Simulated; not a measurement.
Consider a (001) superlattice of 1 double layers of CdSe and 9 of CdTe (both in the zinc blende type), in-plane lattice that of CdSe; the cell holds Cd10Se1Te9 (CdSe held in this type, which need not be the stable form).

All values below come from PBE (plane waves to 420 eV, PAW). Scalar-relativistic, without spin–orbit coupling; with elements this heavy it can move edges by tenths of an eV. Its k-point mesh 6×6×1, Fermi–Dirac width 0.01 eV.

**Question.** Predict its period and gap.

**Answer.** 
```
Property                                                                                Result
-----------------------------------------------------------------------  ---------------------
period                                                                                 35.23 Å
in-plane lattice vector                                                                4.382 Å
strain of bulk CdTe held on this lattice, in plane and along the normal  -6.36 %, then +7.93 %
PBE gap of the superlattice over the mesh and listed points off it                     0.40 eV
```
